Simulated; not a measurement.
Levels about the gap of amorphous Si30O18 (48 atoms in a cell of 859 Å³, 2.19 g/cm³; zone centre alone, so wide bands show as single levels with stretches between that a denser mesh fills), at the geometry that PBE relaxed, where it gives 0.1 GPa on a denser mesh. Exact exchange is cut at the faces of this small cell, which leaves a finite-size error. The participation number counts the atoms over which a state spreads; weights are charges in smoothed Voronoi cells. Every level is there in both spins at the same energy; the list ends between the partners of its lowest and highest levels, so these two show one spin only. The levels come from a single point, so bond lengths are those of that geometry. Method of the levels: HSE06, scalar-relativistic without spin-orbit coupling. Sampling: the zone centre alone; Fermi-Dirac width 0.01 eV; collinear spin, started from moments on atoms (the moments died out). The usual formal charges leave 84 electrons over, so the level spacing at the Fermi energy parts defect or band states and needn't be the band gap. At PBE the levels at the filled edge of the gap are localised (band-tail or defect states). With spare charge at the zone centre alone, a hybrid can open a spacing that a denser mesh would close.

Preparation: random packing, a CHGNet melt and quench, and a DFT relaxation. O atoms were pushed apart under 1.9 Å during the dynamics, to hinder bonds among them. The hot cell started wider than the set density and was brought back towards it in steps. It is the lowest in DFT energy of 2 quenches. It is a model cell: composition and starting density were chosen by hand, and all elements were melted together. No dispersion term was used. Its density started from a set value of 2.20 and ended at 2.19 g/cm³. Cooling (nominally 280 K/ps over its main leg) ran many orders faster than in experiment, which tends to leave more defects and strain. A cell of this size samples the disorder only roughly. Volume and shape were free in the relaxation. On a 2×2×2 Γ-centred mesh force components of up to 0.37 eV/Å stay, since the relaxation ran on the zone centre alone.

```csv
"E - E(highest filled), eV",filling,spin,participation number,largest on,weight Si,weight O
-0.53,filled,up,18.5,"Si, 3 neighbours",0.82,0.18
-0.26,filled,up,14.0,"Si, 2 neighbours",0.91,0.09
-0.26,filled,dn,14.0,"Si, 2 neighbours",0.91,0.09
-0.13,filled,dn,13.5,"Si, 2 neighbours",0.90,0.10
-0.13,filled,up,13.5,"Si, 2 neighbours",0.90,0.10
0.00,filled,dn,8.9,"Si, 3 neighbours",0.89,0.11
0.00,filled,up,8.9,"Si, 3 neighbours",0.89,0.11
1.89,empty,up,21.1,"Si, 3 neighbours",0.87,0.13
1.89,empty,dn,21.1,"Si, 3 neighbours",0.87,0.13
2.14,empty,up,26.5,"Si, 4 neighbours",0.85,0.15
2.14,empty,dn,26.5,"Si, 4 neighbours",0.85,0.15
2.35,empty,dn,25.9,"Si, 4 neighbours",0.87,0.13
2.35,empty,up,25.9,"Si, 4 neighbours",0.87,0.13
2.55,empty,up,23.4,"Si, 4 neighbours",0.89,0.11
```

Most localised among these is the highest filled level, at 0.00 eV. It spreads over about 9 atoms, with its largest share on a Si atom that has 3 neighbours (Si 2.38 Å, Si 2.40 Å, Si 2.43 Å).
